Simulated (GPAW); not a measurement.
Input and output of a self-consistent single point for SrO (Cm, 2 atoms in the cell) (GPAW).

Method: PBE, GPAW PAW datasets PBE (gpaw-data 1.0.1) (plane waves; GPAW).

The change in words: lattice scaled by 0.98. Reference geometry:
```
SrO
1.0
    0.00000     2.58379     2.58379
    2.58379     0.00000     2.58379
    2.58379     2.58379     0.00000
Sr O
1 1
Direct
  0.49868   0.49862   0.50509
  0.00132   0.00138   0.99491
```

Reference input (self-consistent single point, DFT PBE, plane waves, GPAW PAW datasets PBE (gpaw-data 1.0.1)): mode = pw; ecut = 950 eV; xc = PBE; kpts = 8 8 8; mesh shift (steps) = 0 0 0; occupations.name = fermi-dirac; occupations.width = 0.01 eV; nbands = -6; convergence.forces = 0.001 eV/Å; convergence.bands = -4; symmetry.symmorphic = false; symmetry.tolerance = 0.0005. This run's input differs from it in these lines:

```diff
@@ -5,7 +5,7 @@
 atoms = Atoms(['Sr', 'O'],
-              cell=[[0.000000, 2.583785, 2.583785],
-                    [2.583785, 0.000000, 2.583785],
-                    [2.583785, 2.583785, 0.000000]],
-              positions=[[2.593366, 2.593505, 2.576809],
-                         [-0.009581, -0.009720, 0.006976]],
+              cell=[[0.000000, 2.532109, 2.532109],
+                    [2.532109, 0.000000, 2.532109],
+                    [2.532109, 2.532109, 0.000000]],
+              positions=[[2.541498, 2.541635, 2.525272],
+                         [-0.009389, -0.009526, 0.006837]],
               pbc=True)
```

Log, with long lists cut:

```
     iter     time        total  log10-change:
                         energy   eigst   dens  force
iter:   1 --:--:--   -13.808254   +2.15
iter:   2 --:--:--   -13.312303   +0.56  -0.97
iter:   3 --:--:--   -12.249683   -0.54  -1.03
iter:   4 --:--:--   -12.240855   -1.58  -1.30
iter:   5 --:--:--   -12.240740   -1.82  -1.50
iter:   6 --:--:--   -12.240122c  -2.97  -2.44
iter:   7 --:--:--   -12.249268   -2.91  -2.43
iter:   8 --:--:--   -12.240739   -3.10  -2.23
iter:   9 --:--:--   -12.240394   -4.11  -3.02
iter:  10 --:--:--   -12.240402c  -4.71  -3.11
iter:  11 --:--:--   -12.240362c  -5.18  -3.38
iter:  12 --:--:--   -12.240360c  -5.87  -3.88
iter:  13 --:--:--   -12.240360c  -7.45c -4.22c
iter:  14 --:--:--   -12.240360c  -8.29c -4.25c -3.28c
Converged after 14 iterations.

Dipole moment: (0.274649, 0.280968, -0.201452) |e|*Ang

Energy contributions relative to reference atoms: (reference = -88537.622309)

Kinetic:        +20.168321
Potential:      -16.539470
External:        +0.000000
XC:             -15.722300
Entropy (-ST):   -0.000000
Local:           -0.146912
SIC:             +0.000000
--------------------------
Free energy:    -12.240360
Extrapolated:   -12.240360

Showing only first 2 kpts
 Kpt  Band  Eigenvalues  Occupancy
  0     6      5.48456    2.00000
  0     7      5.48478    2.00000
  0     8      9.84411    0.00000
  0     9     11.88203    0.00000

  1     6      5.28175    2.00000
  1     7      5.28187    2.00000
  1     8     10.55293    0.00000
  1     9     11.72169    0.00000

Fermi level: 6.00777

Gap: 3.347 eV
Transition (v -> c):
   [... lines left out ...]
Direct gap: 3.388 eV
Transition at: (s=0, k=120, n=7, [0.50, 0.00, 0.50])
Energy (eV): -12.24036

Forces in eV/Ang:
  0 Sr   -0.05587   -0.05587    0.04072
  1 O     0.05630    0.05630   -0.04117

Stress tensor:
    -0.052443     0.000056    -0.000042
     0.000056    -0.052443    -0.000042
    -0.000042    -0.000042    -0.052296
Stress (GPa, Voigt): [-8.4022e+00 -8.4022e+00 -8.3788e+00 -6.7000e-03 -6.7000e-03  9.0000e-03]
```

The run converged in 14 iterations. GPAW prints stress with tension positive. Against the reference run the free energy rises by 31.6 meV/atom, the largest force goes from 0.067 to 0.090 eV/Å and the gap on the mesh goes from 3.374 to 3.347 eV.

The starting cell comes from a database of computed structures (which also holds hypothetical and non-ambient phases and stackings), without a prior relaxation at this level. Its atoms were displaced at random from the sites of space group no. 225. For this run, on top of that: lattice scaled by 0.98.

Cost on one core of a shared machine: roughly 60 s.
